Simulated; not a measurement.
CdCu2GeSe4: response to strain

Base system: CdCu$_{2}$GeSe$_{4}$ (space group I-42m, No. 121).

```
CdCu2GeSe4
1.0
   -2.86511     2.86511     5.51206
    2.86511    -2.86511     5.51206
    2.86511     2.86511    -5.51206
Ge Cu Se Cd
1 2 4 1
Direct
  0.50000   0.50000   0.00000
  0.25000   0.75000   0.50000
  0.75000   0.25000   0.50000
  0.40420   0.40420   0.53438
  0.59580   0.13018   0.00000
  0.86982   0.86982   0.46562
  0.13018   0.59580   0.00000
  0.00000   0.00000   0.00000
```

Cartesian axes are those of the cell as printed.

Strains are applied to the cell and any free atomic positions relax.

Calculations: DFT with PBEsol, PAW potentials and a 420 eV plane-wave cutoff, no spin-orbit coupling.

Notes on the quantities. pressure: mean of the normal stresses, compression positive; energy relative to the base: free energy F.

| change | volume per atom | pressure | energy relative to the base |
|---|---|---|---|
| base | 22.62 Å³ | 0.0 GPa | 0 meV/atom |
| uniaxial strain ε_zz = +0.75 % | 22.79 Å³ | -0.5 GPa | +0.3 meV/atom |
| uniaxial strain ε_zz = +1.50 % | 22.96 Å³ | -0.9 GPa | +1.3 meV/atom |
| uniaxial strain ε_zz = +2.25 % | 23.13 Å³ | -1.4 GPa | +2.9 meV/atom |
| uniaxial strain ε_zz = +3.00 % | 23.30 Å³ | -1.8 GPa | +5.1 meV/atom |

The mesh was chosen for an insulator and is coarse for the gapless case. No phonon test of stability was made. The final runs are not spin-polarised.
